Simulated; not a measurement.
# Point defects in Si

Consider a 16-atom supercell of Si in the diamond structure (space group Fd-3m, No. 227; a = 5.444 Å) at its relaxed geometry.

One neutral defect a cell, atoms relaxed at fixed cell.

All numbers come from Kohn–Sham DFT with the r2SCAN functional, run with PAW and 500 eV plane waves, no spin-orbit coupling.

```tsv
change	pressure	largest displacement of a host atom from its site in the perfect cell
perfect supercell	0.0 GPa	–
H interstitial (started 2.22 Å from the nearest host atom)	0.4 GPa	0.03 Å
Li interstitial (started 2.22 Å from the nearest host atom)	1.2 GPa	(withheld)
Si interstitial (started 2.36 Å from the nearest host atom), symmetric start	3.1 GPa	0.05 Å
Ti on a Si site	(withheld)	0.10 Å
Ge on a Si site	0.6 GPa	0.03 Å
```

Some entries are withheld; estimate them.


- Li interstitial (started 2.22 Å from the nearest host atom), largest displacement of a host atom from its site in the perfect cell: 0.06 Å
- Ti on a Si site, pressure: 2.7 GPa

The magnetic state is the one reached from the starting moments; the real material's order can differ, and small cells can't hold many antiferromagnetic ones. The cell is small, so the values are those of an ordered compound at a high defect concentration; dilute-limit values will differ. A case with no gap was solved on a k-mesh chosen for an insulator, which is coarse for it. Defects with a symmetric start kept the site's symmetry and may sit on a saddle; the others started slightly shaken. Seeded moments were not kept for H interstitial (started 2.22 Å from the nearest host atom), Li interstitial (started 2.22 Å from the nearest host atom), Si interstitial (started 2.36 Å from the nearest host atom) and Ti on a Si site and more.
